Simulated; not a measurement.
## S on the 1x1 (110) surface of zinc-blende GaAs (cut with top plane As + Ga), one in a 1x1 cell, started at the site 'top As'

Host crystal: zinc-blende GaAs, with a band gap (PBE, scalar-relativistic without spin-orbit coupling).

The numbers are results of PBE (plane waves to 420 eV, PAW), not measurements.

Slab: 11 atoms, 8.6 Å thick at the start under the adsorbate (thin: gaps and levels are the slab's own); k 6x4x1, smearing 0.01 eV, dipole-corrected; 4 atoms held, the rest relaxed; start symmetry kept, larger cells not searched; spin-polarised, no spin-orbit, no U, no dispersion correction. The slab shows no gap over 0.04 eV on its mesh. The starting moment vanished. At the end it is bonded to As. In PBE this state lies 0.09 eV over the lowest of the starts that converged ('bridge As-Ga (span 5.0 Å)', where the adsorbate rearranged the host).

The energy of the end state, in which the adsorbate rearranged the host, against ⅛ S8(g) is 0.080 eV and the change of the step from the bottom to the top vacuum level, against the clean slab is 0.45 eV. The energy released by relaxation is 1.40 eV, the height of the binding atom over the mean of the host atoms within 0.3 Å of the top one comes out as 97.1 pm and the largest move of a host atom is 1.11 Å. The caution is the host itself rearranges in this cell, so the energy holds part of a reconstruction and the note is in the relaxation the adsorbate left its starting site by 2.3 Å. The cost is about 23 core-minutes (a rough figure).

A negative adsorption energy means that the adsorbate is more stable on the surface than in its reference.
